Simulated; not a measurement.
The reference is ZnS in the wurtzite structure (space group P6_3mc, No. 186; a = 3.806 Å, c = 6.245 Å). Axes: x lies along a and z along c of the hexagonal cell.

Perturbation: tensile biaxial strain of 2.28 % in the plane normal to [001], as in epitaxy on a mismatched substrate; the out-of-plane cell vector and the atoms relax.

Levels (PAW): r2SCAN (500 eV, spin-orbit coupling left out); HSE06 (420 eV, no spin-orbit coupling).

The geometry is relaxed with r2SCAN.

```
Quantity           Value
---------------  -------
r2SCAN band gap  2.63 eV
```

Task: How does going to HSE06 change the band gap?

Result: The band gap goes up by 0.65 eV (2.63 eV → 3.28 eV).

The other levels were not relaxed again; they use the same geometry. HSE06 gaps are upper bounds (no full band path). Relaxations can't break the symmetry they start with, and stability was not tested.
